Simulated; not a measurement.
## (MgO)7/(VN)7 rock salt (110) superlattice on MgO

A (110) superlattice of 7 layers of MgO and 7 of VN (both in the rock salt type), in-plane lattice that of MgO; the cell holds Mg7O7V7N7. VN is a metal, and barriers are from its Fermi level to the edges of the other layer.

These are PBE (plane waves to 420 eV, PAW) values and carry that method's errors. Spin–orbit coupling is left out; the runs are not spin-polarised. Its k-point mesh 12×9×2, Fermi–Dirac width 0.05 eV.

The period comes out as 20.61 Å. The in-plane lattice vector is 3.008 Å. The strain of bulk VN held on this lattice, in plane and along the normal is +3.33 %, then -2.40 %, the hole barrier (PBE) comes out as 3.09 eV and the electron barrier (PBE) is 1.37 eV.

```
CELL_PARAMETERS angstrom
      3.00776     0.00000     0.00000
      0.00000     4.25361     0.00000
      0.00000     0.00000    20.61236
ATOMIC_POSITIONS crystal
  Mg 0.00000 0.00000 0.00162
  O  0.00000 0.50000 0.00016
  Mg 0.50000 0.50000 0.07305
  O  0.50000 0.00000 0.07422
  Mg 0.00000 0.00000 0.14679
  O  0.00000 0.50000 0.14635
  Mg 0.50000 0.50000 0.21956
  O  0.50000 0.00000 0.21956
  Mg 0.00000 0.00000 0.29232
  O  0.00000 0.50000 0.29276
  Mg 0.50000 0.50000 0.36606
  O  0.50000 0.00000 0.36489
  Mg 0.00000 0.00000 0.43749
  O  0.00000 0.50000 0.43895
  V  0.50000 0.50000 0.52167
  N  0.50000 0.00000 0.51225
  V  0.00000 0.00000 0.58073
  N  0.00000 0.50000 0.58220
  V  0.50000 0.50000 0.64946
  N  0.50000 0.00000 0.65040
  V  0.00000 0.00000 0.71956
  N  0.00000 0.50000 0.71956
  V  0.50000 0.50000 0.78965
  N  0.50000 0.00000 0.78871
  V  0.00000 0.00000 0.85838
  N  0.00000 0.50000 0.85691
  V  0.50000 0.50000 0.91744
  N  0.50000 0.00000 0.92686
```
